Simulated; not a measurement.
Consider a 32-atom cell of (Zn,Mg)(S,Se) started in the zinc blende structure, site fractions Zn 0.750, Mg 0.250, S 0.500, Se 0.500, short-range order -0.06 among the nearest cations and -0.08 among the nearest anions (0 is random, a negative value favours unlike neighbours), space group P1 at the end. Its start:

```
CELL_PARAMETERS angstrom
     -5.66011     5.66055     5.66064
      5.66016    -5.66013     5.66028
      5.65967     5.65968    -5.66023
ATOMIC_POSITIONS crystal
  Zn 0.99062 0.24312 0.75176
  Zn 0.99315 0.49955 0.49190
  Zn 0.01103 0.74900 0.25919
  Zn 0.25122 0.01029 0.75291
  Zn 0.99289 0.00099 0.99128
  Zn 0.24728 0.24067 0.49798
  Zn 0.23779 0.49855 0.25237
  Zn 0.50789 0.75819 0.75837
  Zn 0.25603 0.75907 0.00619
  Mg 0.49923 0.01256 0.50200
  Zn 0.50631 0.24828 0.24700
  Zn 0.75401 0.49028 0.74152
  Mg 0.49821 0.48615 0.99874
  Mg 0.76165 0.74868 0.51346
  Mg 0.74090 0.00120 0.23712
  Zn 0.75118 0.25139 0.99952
  Se 0.24085 0.49971 0.00104
  Se 0.24797 0.75488 0.74868
  S  0.24541 0.00047 0.50450
  S  0.50419 0.23884 0.99959
  Se 0.24981 0.24668 0.24675
  Se 0.50396 0.49792 0.74238
  Se 0.49396 0.74772 0.49992
  S  0.75206 0.00689 0.99209
  S  0.49447 0.00413 0.24601
  S  0.75425 0.25435 0.75862
  S  0.74936 0.48811 0.49607
  Se 0.99885 0.75073 0.99898
  Se 0.75998 0.75080 0.25241
  S  0.00871 0.00893 0.75753
  Se 0.00379 0.25638 0.50690
  S  0.99301 0.49551 0.24725
```

The mixing enthalpy is taken against the end members in the zinc blende type (which need not be the stable form of MgS and MgSe), relaxed in the same cell and mesh and weighted by the products of the site fractions (ZnS 0.375, ZnSe 0.375, MgS 0.125, MgSe 0.125).

Method: PBE (plane waves to 420 eV, PAW). No spin–orbit coupling; PBE gaps are too small against experiment. Its k-point mesh 3×3×3, Fermi–Dirac width 0.01 eV.

Question: Predict the alloy's volume, bond lengths, mixing enthalpy and gap.

Answer: 
* **volume per atom**: 22.55 Å³
* **Se–Zn bonds (within 1.22 times the sum of covalent radii)**: 2.476 Å on average, from 2.446 to 2.502 (24)
* **S–Zn bonds (within 1.22 times the sum of covalent radii)**: 2.380 Å on average, from 2.359 to 2.404 (24)
* **Mg–S bonds (within 1.22 times the sum of covalent radii)**: 2.462 Å on average, from 2.442 to 2.471 (8)
* **Mg–Se bonds (within 1.22 times the sum of covalent radii)**: 2.560 Å on average, from 2.539 to 2.575 (8)
* **mixing enthalpy per site of the first mixed sublattice**: 29 meV
* **departure of the mean lattice parameter from Vegard's line**: under 0.15 %, inside the noise of the relaxations
* **PBE gap over the mesh and listed points off it**: 1.76 eV
